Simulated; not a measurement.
The parent structure is AlP in the zinc blende structure (space group F-43m, No. 216).

AlP is taken in the cubic space group F-43m (No. 216), the zinc blende structure, Pearson symbol cF8. Conventional cell: a = b = c = 5.470 Å, α = β = γ = 90.00°. P on 4d sees 4 Al at 2.369 Å (tetrahedral). Al on 4a has 4 P at 2.369 Å (tetrahedral). (Neighbours: up to the widest gap in distance over summed covalent radii, below 1.35, at either atom; cation-cation and far metal-metal contacts left out.)
(The calculation used a cell of 2 atoms; values per cell refer to that cell.)

Levels (PAW, earlier PAW set): PBEsol (420 eV, no SOC); r2SCAN (500 eV, no spin-orbit coupling); HSE06 (420 eV, no spin-orbit coupling); PBEsol+SOC (420 eV, spin-orbit coupling included); HSE06+SOC (420 eV, spin-orbit coupling included).

One geometry, relaxed with PBEsol, under each level:

Notes on the quantities. hole mass: degenerate bands, along [100].

The valence-band top lists the three highest levels at Γ (Kramers pairs under SOC), from the VBM.

| level | band gap | lowest conduction level above the VBM at special points | valence-band top at Γ | electron mass | hole mass | pressure |
|---|---|---|---|---|---|---|
| PBEsol | 1.45 eV | X 1.45 eV; K 2.32 eV; U 2.32 eV; L 2.71 eV | 0.00, 0.00, 0.00 eV | 0.77 mₑ along k, 0.24 mₑ across (at X) | 0.19, 0.54, 0.54 mₑ (at Γ) | 0.00 GPa |
| r2SCAN | ? | ? | – | ? | ? | ? |
| HSE06 | 2.28 eV | X 2.28 eV; K 3.19 eV; U 3.19 eV; Γ 4.19 eV | – | – | – | – |
| PBEsol+SOC | 1.43 eV | X 1.43 eV; K 2.30 eV; U 2.30 eV; L 2.69 eV | 0.00, 0.00, -0.06 eV | 0.77 mₑ along k, 0.24 mₑ across (at X) | 0.25, 0.54 mₑ (at Γ) | -0.01 GPa |
| HSE06+SOC | 2.25 eV | X 2.25 eV; K 3.17 eV; U 3.17 eV; Γ 4.17 eV | 0.00, 0.00, -0.06 eV | – | – | – |

Give the withheld r2SCAN results.


- r2SCAN, band gap: 1.92 eV
- r2SCAN, lowest conduction level above the VBM at special points: X 1.92 eV; K 2.80 eV; U 2.80 eV; L 3.30 eV
- r2SCAN, electron mass: 0.76 mₑ along k, 0.25 mₑ across (at X)
- r2SCAN, hole mass: 0.22, 0.54, 0.54 mₑ (at Γ)
- r2SCAN, pressure: 0.40 GPa

Single points use the geometry relaxed with PBEsol. Their cutoffs differ, which shifts pressures a little. HSE06 was sampled on its mesh, a few special points and the semilocal edge points, so its gap is an upper bound. The spin-orbit shifts are approximate. Masses are band curvatures over ±0.01 Å⁻¹ around the edge. Along k means along the line from Γ to the band edge. Stability against distortions was not tested.
